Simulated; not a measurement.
# Formation enthalpy of L1₂ (Cu3Au-type) Pd₃Fe: levels of theory against measurement

Reference value: -0.166 ± 0.03 eV/atom (measured, 298 K, copied from a table, unchecked, no zero-point or thermal correction; as tabulated in Wang et al. (2021), doi:10.1038/s41598-021-94550-5).

### Question
Put these levels in order of the formation enthalpy that they give for L1₂ (Cu3Au-type) Pd₃Fe, smallest first: B3LYP (VWN-RPA form), HSE06, PBEsol.

### Answer
HSE06 (-0.361 eV/atom), B3LYP (VWN-RPA form) (-0.304 eV/atom), PBEsol (-0.086 eV/atom)

Differences against the reference: PBEsol +0.080 eV/atom, B3LYP (VWN-RPA form) -0.138 eV/atom, HSE06 -0.195 eV/atom.

The reference isn't brought to a static lattice, while the calculations are for one, so the differences are not the levels' errors alone. Spin-polarised runs: PBEsol (parallel moments), B3LYP (VWN-RPA form) (parallel moments), HSE06 (parallel moments). These moments are for Pd₃Fe and bcc Fe; the fcc Pd reference was run without starting moments. Hybrids tend to make Pd ferromagnetic, and a lower magnetic state of Pd would make their formation enthalpies less negative. Each level is taken at its own relaxed cell. Cutoffs and k meshes differ between the levels. The program's density-functional and Hartree–Fock values are scalar-relativistic unless marked +SOC, with PAW data made under PBE.

Differences are worked out from the printed values.
